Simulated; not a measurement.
A periodic model of amorphous Al46O69 on monolayer 1H MoS2 (0001): the first 36 atoms (Mo12S24) started as the crystal, and the film has two interfaces. The film was packed at random, melted and quenched on the CHGNet potential while the crystal's atoms were held, annealed with the faces free, and all was then relaxed with DFT. O atoms were pushed apart under 1.9 Å during the dynamics, to hinder bonds among them. The hot cell started wider than the set density and was brought back towards it in steps. It is the lowest in DFT energy of 4 quenches. It is a model cell: composition and starting density were chosen by hand. No dispersion term was used. The lateral cell is the crystal's; c was held. The relaxation (PBE, scalar-relativistic without spin-orbit coupling (plane waves to 420 eV, PAW)) ran on the zone centre alone; on a 3×2×1 Γ-centred mesh force components of up to 0.13 eV/Å and stress components of up to 1.4 GPa stay. No test for moments was completed at PBE. It is one small, fast-quenched sample.

```xyz
151
Lattice="9.5540 0.0000 0.0000 0.0000 11.0320 0.0000 0.0000 0.0000 19.9988" Properties=species:S:1:pos:R:3 pbc="T T T"
Mo     8.5577     2.1028     1.7485
Mo     0.5917     4.8589     1.7459
Mo     8.5516     7.6166     1.7413
Mo     0.5925    10.3780     1.7519
Mo     2.1898     2.1026     1.7678
Mo     3.7737     4.8606     1.7551
Mo     2.1830     7.6220     1.7500
Mo     3.7755    10.3770     1.7711
Mo     5.3682     2.1017     1.7656
Mo     6.9621     4.8564     1.7481
Mo     5.3683     7.6130     1.7482
Mo     6.9556    10.3755     1.7538
S      0.6086     1.1954     0.2030
S      8.5563     3.9449     0.1841
S      0.5962     6.7060     0.1815
S      8.5436     9.4707     0.1925
S      3.7792     1.1873     0.2097
S      2.1873     3.9386     0.1931
S      3.7733     6.7032     0.1901
S      2.1953     9.4724     0.1996
S      6.9572     1.1933     0.1934
S      5.3636     3.9384     0.1933
S      6.9614     6.6972     0.1864
S      5.3575     9.4635     0.1978
S      0.5890     1.1880     3.3222
S      8.5528     3.9458     3.3060
S      0.5866     6.7053     3.3032
S      8.5510     9.4586     3.3101
S      3.7797     1.1899     3.3351
S      2.1808     3.9550     3.3203
S      3.7741     6.7084     3.3136
S      2.1746     9.4609     3.3210
S      6.9684     1.1862     3.3143
S      5.3697     3.9523     3.3179
S      6.9648     6.7022     3.3088
S      5.3718     9.4484     3.3163
Al     2.1659     1.2187    13.7983
Al     1.3984     4.9825     7.0238
Al     5.8779     1.1200     7.2716
Al     3.0409     7.1543     7.0847
Al     4.8721     9.3506     6.8340
Al     5.7137     3.6325    16.5556
Al     3.9724     0.7973    16.3907
Al     6.6475     0.7569    10.6763
Al     5.8482     9.2635    16.1882
Al     0.7734     9.3780    10.4153
Al     3.1801     0.6437     9.9122
Al     4.3609     6.0342    15.9159
Al     8.3548     9.7089    17.0033
Al     1.0200     0.0474    16.7418
Al     6.3381     5.1078    13.7437
Al     1.6660     1.6809     8.0691
Al     7.7385     2.8734    14.9937
Al     1.6592     4.7280    10.2934
Al     9.4957     8.0196     7.5333
Al     0.6858     3.3488    13.0090
Al     0.4064     9.7125    14.1292
Al     8.5614    10.9527     8.3526
Al     6.6413     6.2658    11.0291
Al     3.1627     9.4750    12.1545
Al     5.4308     7.8833    13.7477
Al     7.3834     6.5423    16.4973
Al     8.7226     5.2702     8.5039
Al     2.7977     9.4033     8.4865
Al     7.8119     3.7801    10.7754
Al     3.3049     8.5844    15.3379
Al     7.7918     8.8996    11.7706
Al     3.6863     6.8748    10.4576
Al     4.6779     3.9601    10.9751
Al     6.2913     6.7002     7.8707
Al     5.4998     8.9513     9.9375
Al     4.7013     1.2194    12.5665
Al     0.2333     1.3875    10.9295
Al     6.3465     3.4033     8.3317
Al     3.9031     3.3189    14.3340
Al     3.8002     4.0006     7.8893
Al     7.3724    10.7364    13.9889
Al     0.8746     7.2102    12.0639
Al     1.0868     7.6689    16.4660
Al     9.1849     5.6311    14.6872
Al     8.6525     2.8210     7.0869
Al     7.2351     1.1933    16.8841
O      0.5404     6.2010    13.3867
O      2.5243    10.0673    10.3822
O      1.1957     6.9042     6.7716
O      3.1036     8.9304     6.7267
O      8.9358     0.4774    17.3144
O      1.5010     8.5460    14.9519
O      6.1017     3.3428    10.1525
O      9.3469     6.3851    16.3359
O      5.3488     1.8548    16.9471
O      1.4335     8.9419    12.2997
O      8.1263     6.7347     7.6878
O      7.4717     6.0628    14.7435
O      3.3063     4.1410     9.7855
O      6.7794     9.9035    10.7036
O      0.5906     9.2092    17.3107
O      0.4396     3.9303    11.3495
O      3.1794     5.3721     6.8676
O      3.3468     7.4062     8.8383
O      9.3647     4.3310     6.5782
O      2.1572     3.1450    13.9321
O      0.7398     1.5653    12.6261
O      7.5094     3.0583    16.7553
O      8.1516     3.5528     8.6971
O      6.6712    10.5444    17.1056
O      5.3534     7.6474     6.7560
O      2.0983     6.3042    11.1198
O      3.7939     8.6243    13.6069
O      3.9149     1.5082    14.6308
O      3.1885     0.2139    12.6268
O      2.7213     0.2831     8.1786
O      6.2067     9.4400    14.3637
O      4.0137     4.2273    15.8832
O      6.9858     2.4525     6.7296
O      5.0372     7.7241    15.6779
O      1.2603     0.1312    14.8588
O      5.5026    10.8430     6.2427
O      4.6775     9.7453     8.6400
O      6.6970     7.5826    12.3551
O      7.0450     4.7417    12.2060
O      5.6428     4.9957     7.9526
O      4.4066     3.0626    12.5238
O      7.2587     8.1940    17.0161
O      9.3731    10.8612    10.0472
O      7.5478     1.1653    14.9987
O      1.0865     8.7468     8.7815
O      8.5789     9.7676    15.2216
O      1.7182     1.7892     9.9453
O      8.5558     9.5093     7.4099
O      6.9500     0.6904     8.7622
O      0.9022     5.1949     8.8055
O      4.7476     0.9958    10.6765
O      4.8685     6.0296    13.9936
O      6.2162     7.3833     9.5662
O      2.1916     3.2055     7.4019
O      9.5350     1.3314     7.5796
O      8.1058     1.9785    10.9811
O      6.3606     0.6501    12.6269
O      4.1313    10.0175    16.1675
O      2.8001     7.0186    16.3818
O      4.8035     2.4719     7.9283
O      2.4378     0.9095    17.1913
O      5.9606     5.4643    16.8879
O      8.6315    10.0410    12.8278
O      4.2808     8.4345    11.1567
O      6.1172     3.5720    14.6251
O      9.0579     3.8297    14.2957
O      4.8898     5.7263    11.1019
O      9.1520     8.0236    11.0076
O      7.9861     5.5015    10.1296
```

Cut-offs for bonds: Mo-Mo 3.04 Å, Mo-S 2.67 Å, Mo-Al 2.85 Å, Mo-O 2.42 Å, S-S 2.46 Å, S-Al 2.49 Å, S-O 2.05 Å, Al-Al 2.66 Å, Al-O 2.42 Å, O-O 1.58 Å. Two cations that share two anions don't count as bonded, nor two that share one unless they lie closer than Mo-Mo 2.95 Å, Mo-S 2.60 Å, Mo-Al 2.77 Å, S-S 2.25 Å, S-Al 2.42 Å, Al-Al 2.59 Å. Bonds from atoms of the crystal to atoms of the film: none.

At PBE the highest filled and lowest empty level of the cell lie 1.59 eV apart on a 3×2×1 Γ-centred mesh and 1.60 eV at the zone centre alone. Single points at the zone centre follow on the same geometry (r2SCAN at 500 eV). Shares are charges in the atoms' smoothed Voronoi cells, summed over 1 Å slices within the crystal's planes.

Task: What gap do r2SCAN give at the zone centre, and where do the two edge levels lie?

Result: 
| functional | gap at the zone centre (eV) | share of the highest filled level in the crystal's slices | share of the lowest empty level there |
|---|---|---|---|
| PBE | 1.60 | 0.93 | 1.00 |
| r2SCAN | 1.68 | 0.94 | 1.00 |
At r2SCAN the highest filled level lies in the crystal and the lowest empty one in the crystal. With both there, this is a gap of the thin crystal layer with its faces, not of the bulk crystal.
